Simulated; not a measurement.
The parent structure is a 10-atom supercell of PbTiO3 (space group P4mm, No. 99) at its relaxed geometry.

```yaml
crystal:
  lattice:
    - [3.86044, -3.86044, 0.00000]
    - [0.00000, 3.86044, -4.26010]
    - [0.00000, 3.86044, 4.26010]
  atoms:
    - { symbol: Ti, position: [0.50000, 0.26707, 0.73293] }
    - { symbol: Ti, position: [0.50000, 0.76707, 0.23293] }
    - { symbol: Pb, position: [0.00000, 0.99700, 0.00300] }
    - { symbol: Pb, position: [0.00000, 0.49700, 0.50300] }
    - { symbol: O, position: [0.50000, 0.06032, 0.93968] }
    - { symbol: O, position: [0.50000, 0.56032, 0.43968] }
    - { symbol: O, position: [0.50000, 0.06131, 0.43869] }
    - { symbol: O, position: [0.50000, 0.56131, 0.93869] }
    - { symbol: O, position: [0.00000, 0.06131, 0.43869] }
    - { symbol: O, position: [0.00000, 0.56131, 0.93869] }
```

All numbers come from PBEsol/PAW, no spin-orbit coupling.

One neutral defect a cell, atoms relaxed at fixed cell.

One change was made to it. Results:

```tsv
quantity	base	after
pressure	0.0 GPa	21.0 GPa
largest displacement of a host atom from its site in the perfect cell	–	0.90 Å
```

**Question.** Which change produced these results?
(A) Ti interstitial (started 2.00 Å from the nearest host atom)
(B) Ge on a Pb site
(C) Pb vacancy, symmetric start

**Answer.** A, Ti interstitial (started 2.00 Å from the nearest host atom). For comparison, the pressure in the other runs: Ge on a Pb site gives -2.5 GPa; Pb vacancy, symmetric start gives -5.5 GPa.

Other magnetic orders, which the real material may have, were not ruled out. In so small a cell the defect repeats every few ångströms: this is an ordered compound, not a dilute defect. A case with no gap was solved on a k-mesh chosen for an insulator, which is coarse for it. Defects with a symmetric start kept the site's symmetry and may sit on a saddle; the others started slightly shaken. Starting moments died away, wholly or in part, for Ti interstitial (started 2.00 Å from the nearest host atom) and Ge on a Pb site; another magnetic solution may exist. No Hubbard U is applied, and correlation can decide whether such a compound is a metal. Spin-polarised in the final run: Ti interstitial (started 2.00 Å from the nearest host atom), Ge on a Pb site and Pb vacancy; the other runs are not.
